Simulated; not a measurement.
Consider Al in the fcc (Cu type) structure (space group Fm-3m, No. 225; a = 3.9937 Å; relaxed with 0.1 eV smearing). Axes: x, y, z lie along the cube axes.

Level of theory: plane-wave PAW DFT at the r2SCAN level (unnamed code 500 eV), no spin-orbit coupling.

Strains are applied to the cell and any free atomic positions relax; under biaxial strain the out-of-plane vector relaxes too.

One change was made to it. Results:

```tsv
quantity	base	after
energy relative to the base (free energy F)	0 meV/atom	+0.3 meV/atom
shortest interatomic distance	5.336 bohr	5.311 bohr
```

Task: Name the change that was made.
A. isotropic strain +5.94 %
B. biaxial strain −0.47 %, plane normal [001], relaxed out of plane
C. isotropic strain −1.57 %

Result: B, biaxial strain −0.47 %, plane normal [001], relaxed out of plane. For comparison, the energy relative to the base in the other runs: isotropic strain +5.94 % gives +118 meV/atom; isotropic strain −1.57 % gives +11 meV/atom.

Stability against distortions was not tested.
